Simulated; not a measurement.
Consider Rb in the bcc (W type) structure (space group Im-3m, No. 229; a = 5.671 Å). Axes: x, y, z lie along the cube axes.

Level of theory: PBE, spin-orbit coupling left out, earlier PAW set.

For the base:

```
Property  Result
--------  ------
Band gap    zero
```

It is then changed as follows: a free-standing slab of 2 layers (2 atoms, 1 a layer) is cut normal to [110], with 15 Å of vacuum and the in-plane cell held at bulk; forces were under the threshold from the start, so the atoms kept their bulk positions.

**Question.** Predict the new excess energy per area of both faces.

**Answer.** The excess energy per area of both faces (slab less bulk energy over the cell's area: twice a surface energy) is 0.16 J/m².

**Question.** What happens to the band gap?

**Answer.** The band gap stays zero.

The excess energy carries the mismatch between the slab's and the bulk's meshes. No phonon test of stability was made. The final runs are not spin-polarised.
